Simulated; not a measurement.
**Pressure series in Sr2ZnMoO6**

Consider Sr$_{2}$ZnMoO$_{6}$ (space group I4/m, No. 87; a = 5.563 Å, c = 8.020 Å).

Cell and atoms are relaxed at each pressure.

All numbers come from an electronic-structure code, r2SCAN, PAW, cutoff 500 eV, no SOC, earlier PAW set.

| pressure (GPa) | volume per atom (Å³/atom) |
|---|---|
| -2 | 12.581 |
| -1 | 12.493 |
| 0 | 12.408 |
| 3 | ? |
| 7 | 11.891 |
| 15 | 11.420 |
| 50 | 10.075 |
| 75 | 9.458 |
| 100 | 8.983 |

**Question.** Fit the third-order Birch–Murnaghan form P(V) = (3B₀/2)[(V₀/V)^(7/3) − (V₀/V)^(5/3)]·[1 + (3/4)(B₀′ − 4)((V₀/V)^(2/3) − 1)] (squares taken in P) to the rows shown and predict the withheld row.

**Answer.** Least squares on the printed values gives V₀ = 12.407 Å³/atom, B₀ = 152 GPa, B₀′ = 4.4; this predicts 12.174 Å³/atom, and the run gives 12.171 Å³/atom, 0.003 lower.

Load acts through the strain it causes; cell and atoms are relaxed under it. Whether these cells are dynamically stable was not tested. No other phases were tried under pressure.
